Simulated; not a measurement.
cubic perovskite SrTiO3, (001) cell, strained to SrHfO3 +2.0% (untilted and non-polar, as the cell's symmetry holds it, where a distortion can lie lower; ending in P4/mmm with a mean c/a of 0.90, so no longer cubic; held in plane at the lattice of SrHfO3 strained by +2 %): strain +7.54 and +7.54 % in plane, -3.61 % along the normal after relaxing.

```xyz
5
Lattice="4.2334 0.0000 0.0000 0.0000 4.2334 0.0000 0.0000 0.0000 3.7942" Properties=species:S:1:pos:R:3 pbc="T T T"
Sr     0.0000     0.0000     0.0000
O      2.1167     2.1167     0.0000
Ti     2.1167     2.1167     1.8971
O      2.1167     0.0000     1.8971
O      0.0000     2.1167     1.8971
```

Methods: PBE (plane waves to 420 eV, PAW); r2SCAN (plane waves to 500 eV, PAW); PBE with spin-orbit coupling (plane waves to 420 eV, PAW); HSE06 (plane waves to 420 eV, PAW); HSE06 with spin-orbit coupling (plane waves to 420 eV, PAW). Geometries and values that name no level are of the first. Values not marked SOC have no spin–orbit coupling; the runs are not spin-polarised; PBE gaps are too small against experiment. Its k-point mesh 7×7×8, Fermi–Dirac width 0.01 eV. HSE06 ran on meshes of its own (5×5×5, 4×4×5); its edges and gaps are taken over the mesh and over extra points off it, mostly where PBE has its edges.

All levels ran on one geometry.

```
level       mesh  gap (eV)  valence edge over the mean potential (eV)  conduction edge (eV)
---------  -----  --------  -----------------------------------------  --------------------
PBE        7×7×8      1.56                                       4.81                  6.37
r2SCAN     7×7×8      1.90                                       4.48                  6.37
HSE06      5×5×5       [?]                                        [?]                   [?]
PBE+SOC    7×7×8      1.56                                       4.81                  6.37
HSE06+SOC  4×4×5       [?]                                        [?]                   [?]
```

Fill in the missing entries.


- HSE06, gap (eV): 2.98
- HSE06, valence edge over the mean potential (eV): 3.78
- HSE06, conduction edge (eV): 6.77
- HSE06+SOC, gap (eV): 2.97
- HSE06+SOC, valence edge over the mean potential (eV): 3.79
- HSE06+SOC, conduction edge (eV): 6.76
